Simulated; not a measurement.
C (diamond, lowered to Imma by the stress), PBE, rigid bands run with an electronic-structure code: Condition of this run: uniaxial stress along [110] of 33 GPa (compression positive) (the target of the relaxation). band gap 3.92 eV, N_c = 3.65e19 cm⁻³ and N_v = 1.00e19 cm⁻³ at 300 K, conductivity masses along x (a = (-0.02, 1.75, 1.78) Å; b = (1.75, -0.02, 1.78) Å; c = (1.73, 1.73, 0.00) Å) of 0.498 mₑ (electrons) and 0.421 mₑ (holes). Take k_BT = 0.02585 eV.

Task: What thermal injection velocity √(2k_BT/πm) limits a ballistic channel along the direction named?

Result: 7.62e6 cm/s for electrons and 8.29e6 cm/s for holes, a ratio of √(m_h/m_e) = 0.919, for dilute carriers.

Task: Find the intrinsic carrier density and the intrinsic Fermi level.

Result: n_i = √(N_c N_v) exp(−E_g/2k_BT) = 1.91e19 × exp(−75.82) = 2.3e-14 cm⁻³. The level lies (k_BT/2) ln(N_v/N_c) = -17 meV from mid-gap (positive towards the conduction band). Each 0.1 eV added to the gap lowers n_i by a factor of 6.9.

Task: What built-in voltage has an abrupt junction with N_A = 1e16 and N_D = 1e18 cm⁻³, all dopants ionised?

Result: V_bi = E_g/e − (k_BT/e) ln(N_c N_v/(N_A N_D)) = 3.92 − 0.02585 × 10.51 = 3.65 V. It follows the computed gap one for one.

Rigid, parabolic bands with the computed gap; masses take one relaxation time for all states. Spin-orbit coupling is left out. Geometry: cell and atoms relaxed with PBEsol.
